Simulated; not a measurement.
Consider S vacancy in Li2S (Fm-3m), charge state +2. The step: a nearby S atom hops onto the vacant site; the atom moves 3.99 Å along (0.00, -0.49, 0.49) of the unit cell; the moving atom starts with neighbours 2 Li at 2.35, 6 Li at 2.50 Å and ends with 2 Li at 2.35, 6 Li at 2.50 Å. DFT values are from the program (plane-wave PAW, 420 eV unless said) in a cell of 96 host sites, spin-restricted, static, with no finite-size correction. The charge state is imposed; whether it is stable for some Fermi level was not computed. Forms of the defect that were not tried may lie lower. For the PBE band: the program found a first-order saddle point.

| Level | Forward barrier (eV) | Cost of the band or of the saddle's single point |
|---|---|---|
| CHGNet universal potential (has no charge state), its own band | 1.31 | - |
| PBE, the Γ point alone, band relaxed | 1.93 | around 30 core-minutes (rough) |
| PBE, a 2×2×2 k-point mesh shifted by half a step, same geometries | 1.97 | roughly 3 core-minutes |
| r2SCAN at 500 eV, the Γ point alone, same geometries | 2.05 | about 120 core-seconds (a rough figure) |

The program is a quantum-chemistry and plane-wave code.
